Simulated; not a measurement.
**ZnGeP2: response to strain**

Start from ZnGeP2 in the chalcopyrite structure (space group I-42d, No. 122; a = 5.3740 Å, c = 10.6255 Å). Axes: x, y, z lie along a, b, c of the conventional cell.

Strains are applied to the cell and any free atomic positions relax; under biaxial strain the out-of-plane vector relaxes too.

Level of theory: LDA, PAW, cutoff 420 eV, no SOC.

Notes on the quantities. energy relative to the base: free energy F.

```csv
"biaxial strain, plane normal [001], relaxed out of plane (%)",energy relative to the base (meV/atom)
-3,16.5
-2.25,9.1
-1.5,4.0
-0.75,?
0,0.0
```

Problem. Fit ΔE = Aε² + Bε³ (ε in %) to the rows shown and predict the withheld row.

Solution. Least squares on the printed values gives A = 1.71 and B = -0.042 meV/atom (largest residual 0.0 meV/atom); this predicts 1.0 meV/atom, and the run gives 1.0 meV/atom, in agreement.

Stability against distortions was not tested.
